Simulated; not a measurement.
(BAs)7/(BeS)7 zinc blende (110) superlattice on BAs, space group Pmm2.

```xyz
28
Lattice="3.4010 0.0000 0.0000 0.0000 4.8089 0.0000 0.0000 0.0000 24.0753" Properties=species:S:1:pos:R:3 pbc="T T T"
B      0.0000    -0.0897     0.0075
As     1.7005     1.1145     0.0068
B      1.7005     2.2717     1.7206
As     0.0000     3.4728     1.6919
B      0.0000    -0.1240     3.3979
As     1.7005     1.0770     3.4105
B      1.7005     2.2744     5.1049
As     0.0000     3.4770     5.1049
B      0.0000    -0.1240     6.8118
As     1.7005     1.0770     6.7992
B      1.7005     2.2717     8.4891
As     0.0000     3.4728     8.5179
B      0.0000    -0.0897    10.2022
As     1.7005     1.1145    10.2030
Be     1.7005     2.4781    11.9457
S      0.0000     3.7130    11.9004
Be     0.0000     0.1268    13.6503
S      1.7005     1.3358    13.6941
Be     1.7005     2.5264    15.4156
S      0.0000     3.7397    15.3964
Be     0.0000     0.1222    17.1425
S      1.7005     1.3352    17.1425
Be     1.7005     2.5264    18.8694
S      0.0000     3.7397    18.8886
Be     0.0000     0.1268    20.6347
S      1.7005     1.3358    20.5909
Be     1.7005     2.4781    22.3393
S      0.0000     3.7130    22.3846
```

Method: PBE (plane waves to 420 eV, PAW). Spin–orbit coupling is left out; PBE gaps are too small against experiment. Its k-point mesh 7×5×1, Fermi–Dirac width 0.01 eV.

List the levels next to the gap at Γ of this cell's own (folded) zone, from the top of the valence band (the table ends after a fixed count of bands, which can cut a degenerate set).


```
band  E − E_v (eV)
----  ------------
v4          -0.386
v3          -0.321
v2          -0.216
v1           0.000
c1           1.114
c2           1.685
c3           1.784
c4           2.208
```
